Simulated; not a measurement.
**A computed series for NaI: point defects**

Start from a 16-atom supercell of NaI in the rock salt structure (space group Fm-3m, No. 225; a = 6.529 Å) at its relaxed geometry.

One neutral defect a cell, atoms relaxed at fixed cell.

Calculations: PBE, no SOC.

```tsv
variant	largest displacement of a host atom from its site in the perfect cell	pressure
perfect supercell	–	0.0 GPa
Na on a I site (antisite), symmetric start	0.08 Å	0.4 GPa
Na vacancy	0.04 Å	-0.2 GPa
Sr on a Na site, symmetric start	0.03 Å	1.2 GPa
Li interstitial (started 2.31 Å from the nearest host atom)	0.32 Å	1.2 GPa
H interstitial (started 2.55 Å from the nearest host atom), symmetric start	0.11 Å	0.1 GPa
```

NaI itself is non-magnetic; the spin state of each defect cell is the one reached from the starting moments. The cell is small, so the values are those of an ordered compound at a high defect concentration; dilute-limit values will differ. The mesh was chosen for an insulator and is coarse for the gapless case. Defects with a symmetric start kept the site's symmetry and may sit on a saddle; the others started slightly shaken. Seeded moments were not kept for Na on a I site (antisite), Sr on a Na site and Li interstitial (started 2.31 Å from the nearest host atom).
